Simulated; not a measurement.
Take AlP in the zinc blende structure (space group F-43m, No. 216; a = 5.471 Å) as the base.

Perturbation: In takes the place of Al on all its sites; the structure is relaxed again.

Levels (PAW): PBEsol (420 eV, without spin-orbit coupling); r2SCAN (500 eV, no spin-orbit coupling); HSE06 (420 eV, no SOC).

One geometry, relaxed with PBEsol, under each level:

Notes on the quantities. hole mass: degenerate bands, along [100].

```json
[
 {"level": "PBEsol", "band gap": "0.57 eV", "lowest conduction level above the VBM at special points": "Γ 0.57 eV; L 1.38 eV; X 1.65 eV; U 2.25 eV", "electron mass": "0.046 mₑ (at Γ)", "hole mass": "0.045, 0.43, 0.43 mₑ (at Γ)", "pressure": "0.00 GPa"},
 {"level": "r2SCAN", "band gap": "[?]", "lowest conduction level above the VBM at special points": "[?]", "electron mass": "[?]", "hole mass": "[?]", "pressure": "[?]"},
 {"level": "HSE06", "band gap": "1.45 eV", "lowest conduction level above the VBM at special points": "Γ 1.45 eV; L 2.23 eV; X 2.38 eV", "electron mass": "–", "hole mass": "–", "pressure": "–"}
]
```

Question: Give the withheld r2SCAN results.

Answer: 
- r2SCAN, band gap: 1.11 eV
- r2SCAN, lowest conduction level above the VBM at special points: Γ 1.11 eV; L 1.84 eV; X 2.02 eV; U 2.64 eV
- r2SCAN, electron mass: 0.079 mₑ (at Γ)
- r2SCAN, hole mass: 0.078, 0.43, 0.43 mₑ (at Γ)
- r2SCAN, pressure: 1.03 GPa

Single points use the geometry relaxed with PBEsol. Their cutoffs differ, which shifts pressures a little. Masses are band curvatures over ±0.01 Å⁻¹ around the edge. Stability against distortions was not tested.
